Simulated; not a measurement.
```
CELL_PARAMETERS angstrom
      0.00000     2.89175     3.07935
      2.89175     0.00000     3.07935
      2.89175     2.89175     0.00000
ATOMIC_POSITIONS crystal
  In 0.00000 0.00000 0.00000
  P  0.25000 0.25000 0.25000
```

Computed with PBE with spin-orbit coupling, rigid bands (plane waves, PAW). Condition of this run: uniaxial stress along [001] of -3 GPa (compression positive) (the target of the relaxation). How the cell was made: cell and atoms relaxed with PBEsol, then loaded as said.

Problem. Predict the electron conductivity mass (n e² τ/σ) at 300 K in the limit of light (non-degenerate) doping, by direction if it differs.

Solution. 0.050 (x), 0.050 (y), 0.068 (z) mₑ.

Problem. Predict the hole conductivity mass (n e² τ/σ) at 300 K, again for light doping, by direction if it differs.

Solution. 0.36 (x), 0.36 (y), 0.53 (z) mₑ.

Problem. And the band gap?

Solution. 0.44 eV at this level; semilocal functionals usually fall short of the measured gap.

Rigid bands, one relaxation time for all states, no polarons. Geometry: cell and atoms relaxed with PBEsol.
